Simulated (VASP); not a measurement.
AlN: energy against strain

AlN (zinc blende, F-43m, 10.656 Å³/atom at rest, cube axes along x, y and z) under an equal strain ε along x and y, with z held. PBE in VASP (plane waves, PAW), 600 eV, 12×12×12 Γ-centred mesh, Gaussian smearing 0.05 eV; ions are relaxed within the symmetry of each cell.

Here s stands for strain and y for E less E0.

```csv
strain (%),E less E0 (meV/atom)
-3.00,?
-1.50,6.85
-1.00,3.05
-0.50,0.79
0.00,0.00
0.50,0.66
1.00,2.71
1.50,6.11
```

Q: Using a parabola, estimate the missing y at s = -3.00 from the other rows, showing the fit.

A: Least squares gives y = 0.003 - 0.2164·s + 2.8786·s². Residuals (row less fit): 0.046, -0.048, -0.041, -0.003, 0.046, 0.045, -0.045; standard error 0.055 (degrees of freedom: 4). Twice the quadratic coefficient over the volume, 2 × 2.8786 meV × 10⁴ × 0.1602 / 10.656 Å³, is the elastic constants 2(C11 + C12) = 866 ± 7 GPa. At the withheld row, y = 0.003 - 0.2164 × (-3.0) + 2.8786 × (-3.0)² = 26.560 meV/atom. The calculation gives 27.89 meV/atom, 1.330 meV/atom above the prediction (4.8 % of the range of y in the table). The row lies outside the fitted rows, so this is an extrapolation. From the scatter of the fitted rows alone, a prediction at this place has a standard error of 0.211 meV/atom, so the miss is 6.3 times that.

One order more, fitted to all 13 runs of the series, follows each within 0.01, so the miss is the next term of a smooth law. AlN is here a metastable form; wurtzite is the usual one. Rows are the converged runs of the series near zero and its far end; series whose fitted rows scatter by over a few per cent of the range, as at a crossing or softening among them, aren't shown in this form. Most that stay on the fit to the last digits aren't either.
